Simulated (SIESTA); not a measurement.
A self-consistent single point of a (001) slab of LiCl (cut from a parent of space group no. 225; 8 atoms in the cell) with SIESTA

Method: GGA PBEsol, numerical atomic orbitals TZP, PseudoDojo PBEsol standard norm-conserving potentials (rewritten from UPF to PSML) in SIESTA 5.4.2.

This input was run:

```
# files in the folder: Cl.psml Li.psml (PseudoDojo PBEsol standard)
SystemName  LiCl
SystemLabel LiCl

NumberOfAtoms                8
NumberOfSpecies              2
%block ChemicalSpeciesLabel
  1 17 Cl
  2 3 Li
%endblock ChemicalSpeciesLabel
LatticeConstant              1.0 Ang
%block LatticeVectors
     3.645432000    0.000000000    0.000000000
    -3.645432000    3.645432000    0.000000000
     0.000000000    0.000000000   21.733098000
%endblock LatticeVectors
AtomicCoordinatesFormat      Fractional
%block AtomicCoordinatesAndAtomicSpecies
     0.000000000    0.500000000    0.440696000  1
     0.000000000    0.000000000    0.322089000  1
     0.000000000    0.500000000    0.677911000  1
     0.000000000    0.000000000    0.559304000  1
     0.000000000    0.000000000    0.440696000  2
     0.000000000    0.500000000    0.322089000  2
     0.000000000    0.000000000    0.677911000  2
     0.000000000    0.500000000    0.559304000  2
%endblock AtomicCoordinatesAndAtomicSpecies

XC.functional                GGA
XC.authors                   PBEsol
PAO.BasisSize                TZP
PAO.EnergyShift              0.01 Ry
PAO.Polarization.NonPerturbative true
MeshCutoff                   400 Ry
%block kgrid.MonkhorstPack
    4   0   0  0.0
    0   4   0  0.0
    0   0   1  0.0
%endblock kgrid.MonkhorstPack
OccupationFunction           FD
ElectronicTemperature        50.0 meV

MaxSCFIterations             150
SCF.Mixer.Method             Pulay
SCF.Mixer.Weight             0.2
SCF.Mixer.History            6
SCF.DM.Tolerance             1.0E-05
Diag.ParallelOverK           true
WriteForces                  true
```

The program printed (abridged):

```
reinit: Reading from file input.fdf

reinit: System Name: LiCl
reinit: System Label: LiCl

coor:   Atomic-coordinates input format  =     Fractional

siesta: Atomic coordinates (Bohr) and species
siesta:     -3.44443   3.44443  18.09921  1        1
siesta:      0.00000   0.00000  13.22807  1        2
siesta:     -3.44443   3.44443  27.84154  1        3
siesta:      0.00000   0.00000  22.97039  1        4
siesta:      0.00000   0.00000  18.09921  2        5
siesta:     -3.44443   3.44443  13.22807  2        6
siesta:      0.00000   0.00000  27.84154  2        7
siesta:     -3.44443   3.44443  22.97039  2        8

siesta: System type = slab

initatomlists: Number of atoms, orbitals, and projectors:      8    96   104

siesta: ******************** Simulation parameters ****************************
redata: Spin configuration                          = none
redata: Time-Reversal Symmetry                      = T
redata: Number of Atomic Species                    =        2
redata: Mesh Cutoff                                 =   400.0000 Ry
redata: Net charge of the system                    =     0.0000 |e|
redata: Min. number of SCF Iter                     =        0
redata: Max. number of SCF Iter                     =      150
redata: SCF convergence failure will abort job
redata: SCF mix quantity                            = Hamiltonian
redata: Mix DM or H after convergence               =   F
redata: Recompute H after scf cycle                 =   F
redata: Mix DM in first SCF step                    =   T
redata: No kicks to SCF
redata: DM Mixing Weight for Kicks                  =     0.5000
redata: Require Harris convergence for SCF          =   F
redata: Harris energy tolerance for SCF             =     0.000100 eV
redata: Require DM convergence for SCF              =   T
redata: DM tolerance for SCF                        =     0.000010
redata: Require EDM convergence for SCF             =   F
   [... lines left out ...]
diag: Parallel distribution                         =     1 x     1
diag: Used triangular part                          = Lower
diag: Absolute tolerance                            =  0.100E-15
diag: Orthogonalization factor                      =  0.100E-05
diag: Memory factor                                 =  1.0000

superc: Internal auxiliary supercell:     9 x     5 x     1  =      45
superc: Number of atoms, orbitals, and projectors:    360   4320   4680

                        Single-point calculation

superc: Internal auxiliary supercell:     9 x     5 x     1  =      45
superc: Number of atoms, orbitals, and projectors:    360   4320   4680

outcell: Unit cell vectors (Ang):
        3.645432    0.000000    0.000000
       -3.645432    3.645432    0.000000
        0.000000    0.000000   21.733098

outcell: Cell vector modules (Ang)   :    3.645432    5.155419   21.733098
outcell: Cell angles (23,13,12) (deg):     90.0000     90.0000    135.0000
outcell: Cell volume (Ang**3)        :    288.8149
new_DM -- step:     1
Initializing Density Matrix...

Attempting to read DM from file... Failed...
DM filled with atomic data:

InitMesh: MESH = 48 x 60 x 320 = 921600
InitMesh: Mesh cutoff (required, used) =   400.000   509.114 Ry

stepf: Fermi-Dirac step function
        iscf     Eharris(eV)        E_KS(eV)     FreeEng(eV)     dDmax    Ef(eV) dHmax(eV)
   scf:    1    -2575.336992    -2571.599288    -2571.599288  1.568959 -5.817316  2.490595
   scf:    2    -2571.932963    -2571.789363    -2571.789363  0.042171 -5.615430  1.228684
   scf:    3    -2571.869560    -2571.844339    -2571.844339  0.045198 -5.446276  0.324806
   scf:    4    -2571.847124    -2571.847035    -2571.847035  0.022852 -5.369891  0.111957
   scf:    5    -2571.848746    -2571.848202    -2571.848202  0.008824 -5.353851  0.048633
   scf:    6    -2571.848669    -2571.848506    -2571.848506  0.004618 -5.361754  0.022595
   scf:    7    -2571.848527    -2571.848519    -2571.848519  0.000422 -5.361995  0.006091
   scf:    8    -2571.848523    -2571.848521    -2571.848521  0.000374 -5.362978  0.001422
   scf:    9    -2571.848521    -2571.848521    -2571.848521  0.000024 -5.362950  0.000513
   scf:   10    -2571.848521    -2571.848521    -2571.848521  0.000042 -5.363017  0.000159
   scf:   11    -2571.848521    -2571.848521    -2571.848521  0.000017 -5.363059  0.000104
   scf:   12    -2571.848521    -2571.848521    -2571.848521  0.000005 -5.363074  0.000067
SCF Convergence by DM+H criterion
max |DM_out - DM_in|         :     0.0000054852
max |H_out - H_in|      (eV) :     0.0000666678
SCF cycle converged after 12 iterations

Using DM_out to compute the final energy and forces

siesta: E_KS(eV) =            -2571.8485

siesta: E_KS - E_eggbox =     -2571.8485

siesta: Atomic forces (eV/Ang):
     1    0.000000    0.000000   -0.014971
     2   -0.000000    0.000000   -0.122681
     3   -0.000000    0.000000    0.122681
     4    0.000000   -0.000000    0.014971
     5   -0.000000    0.000000   -0.057897
     6   -0.000000   -0.000000    0.348215
     7    0.000000   -0.000000   -0.348215
     8    0.000000   -0.000000    0.057897
   Tot   -0.000000   -0.000000    0.000000
   Max    0.348215
   Res    0.107966    sqrt( Sum f_i^2 / 3N )
   Max    0.348215    constrained

Stress tensor Voigt[x,y,z,yz,xz,xy] (kbar):       15.01       15.05        8.59        0.00        0.00        0.00
(Free)E + p*V (eV/cell)    -2574.1706
Target enthalpy (eV/cell)    -2571.8485

siesta: Program's energy decomposition (eV):
siesta: Ebs     =      -769.199685
siesta: Eions   =      3923.622847
siesta: Ena     =      1068.301234
siesta: Ekin    =      1171.005145
siesta: Enl     =      -241.443308
siesta: Eso     =         0.000000
siesta: Edftu   =         0.000000
siesta: DEna    =        18.434237
siesta: DUscf   =         0.295858
siesta: DUext   =         0.000000
siesta: Ex      =      -612.679771
siesta: Ec      =       -52.139068
siesta: Exc     =      -664.818839
siesta: Eharris =     -2571.848521
siesta: Etot    =     -2571.848521
siesta: FreeEng =     -2571.848521

siesta: Atomic forces (eV/Ang):
siesta:      1    0.000000    0.000000   -0.014971
siesta:      2   -0.000000    0.000000   -0.122681
siesta:      3   -0.000000    0.000000    0.122681
siesta:      4    0.000000   -0.000000    0.014971
siesta:      5   -0.000000    0.000000   -0.057897
siesta:      6   -0.000000   -0.000000    0.348215
siesta:      7    0.000000   -0.000000   -0.348215
siesta:      8    0.000000   -0.000000    0.057897
siesta: ----------------------------------------
siesta:    Tot   -0.000000   -0.000000    0.000000

siesta: Stress tensor (static) (eV/Ang**3):
siesta:     0.009368    0.000001    0.000000
siesta:     0.000001    0.009391   -0.000000
siesta:     0.000000    0.000000    0.005360

siesta: Cell volume =        288.814931 Ang**3

siesta: Pressure (static):
siesta:                Solid            Molecule  Units
siesta:          -0.00008757         -0.00006800  Ry/Bohr**3
siesta:          -0.00803989         -0.00624375  eV/Ang**3
siesta:         -12.88131795        -10.00359631  kBar

siesta: Electric dipole (a.u.)  =   -0.000000   -0.000000   -0.000000
siesta: Electric dipole (Debye) =   -0.000000   -0.000000   -0.000000
```

The run converged in 12 iterations.

The starting cell has typed, rounded lattice constants, without a prior relaxation at this level. The slab is cut from that crystal, and its faces are unrelaxed. Its lattice was rescaled by up to half a per cent. Spin polarisation is off, though cut faces can carry moments; a gap of a slab can lie between surface states. Values carry the incompleteness of an atom-centred basis.

Cost on one core of a shared machine: roughly 80 s.
